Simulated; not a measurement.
Base system: AlP in the zinc blende structure (space group F-43m, No. 216).

```xyz
2
Lattice="0.0000 2.7393 2.7393 2.7393 0.0000 2.7393 2.7393 2.7393 0.0000" Properties=species:S:1:pos:R:3 pbc="T T T"
P      1.3697     1.3697     1.3697
Al     0.0000     0.0000     0.0000
```

Cartesian axes are those of the cell as printed.

Calculations: r2SCAN, no spin-orbit coupling.

Free-standing slabs (2 atom(s) a layer) normal to [110] with 15 Å of vacuum; in-plane cell held at bulk.

One change was made to it. Results:

| quantity | base | after |
|---|---|---|
| shortest interatomic distance | 2.372 Å | 2.171 Å |
| gap character | – | direct at U |
| band gap | 1.93 eV | 0.67 eV |

**Question.** Name the change that was made.
A. 7 layers
B. 6 layers
C. 1 layer

**Answer.** C, 1 layer. For comparison, the band gap in the other runs: 7 layers gives 1.42 eV; 6 layers gives 1.63 eV.

Stability against distortions was not tested. Labels are those of the standard path for the cell's own space group.
